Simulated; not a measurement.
Surface energy of the (321) surface of fcc Rh in its 1x1 cell, outermost plane spacing 0.51 Å in the ideal cut, worked from total energies, which count from the potentials' own zero.

Calculation: RPBE, at the PBE geometry (plane waves to 420 eV, PAW).

Slab: 21 atoms, 10.2 Å thick at the start (thin: gaps and levels are the slab's own); k 8x7x1, smearing 0.1 eV, dipole-corrected; single point; on the structure that PBE left under its start's symmetry; no spin, no spin-orbit, no U.

```csv
quantity,value
"slab, Rh21",-134610.2975 eV
"bulk cell, Rh, on the slab's in-plane mesh",-6410.3693 eV
area of one face,27.443 Å²
```

Question: What surface energy follows, as the mean over the slab's two faces?

Answer: the slab holds N = 21 bulk cells, so E(slab) − N·E(bulk) = 7.457 eV. Divided by 2A = 54.89 Å² this is 135.9 meV/Å², and with 1 eV/Å² = 16.02 J/m², γ = 2.18 J/m².
